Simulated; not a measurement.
Lowest of 9 computed structures of the (100) face of alpha tin against the chemical potentials of H and Cl, with its surface energy in J/m². Each slab's bottom is built like the top and closed by H; its share is half the symmetric H-closed slab's excess energy. Atoms count from the bulk crystal, ½ H2 and ½ Cl2 at 0 K; no zero-point or thermal terms; pairings within the small cells named, not the largest reconstructions. Small differences also carry the error of unlike k-meshes. Structures: A: 1 pair of surface atoms bonded, no caps; B: 1 pair of surface atoms bonded, Cl on every dangling bond.

Method: PBE (plane waves to 420 eV, PAW).

| Δμ(H) (eV) | Δμ(Cl) = -2.6 eV | Δμ(Cl) = -2.2 eV | Δμ(Cl) = -1.9 eV | Δμ(Cl) = -1.6 eV | Δμ(Cl) = -1.3 eV |
|---|---|---|---|---|---|
| -1.6 | A 0.52 | (withheld) | A 0.52 | (withheld) | B 0.18 |
| -1.3 | A 0.52 | A 0.52 | A 0.52 | (withheld) | B 0.18 |
| -1.0 | A 0.52 | A 0.52 | A 0.52 | B 0.40 | B 0.18 |
| -0.7 | (withheld) | A 0.52 | A 0.52 | B 0.40 | B 0.18 |
| -0.4 | (withheld) | A 0.52 | A 0.52 | B 0.40 | B 0.18 |

Task: Complete the blanks.

Result: 
- -1.6, Δμ(Cl) = -2.2 eV: A 0.52
- -1.6, Δμ(Cl) = -1.6 eV: B 0.40
- -1.3, Δμ(Cl) = -1.6 eV: B 0.40
- -0.7, Δμ(Cl) = -2.6 eV: A 0.52
- -0.4, Δμ(Cl) = -2.6 eV: A 0.52
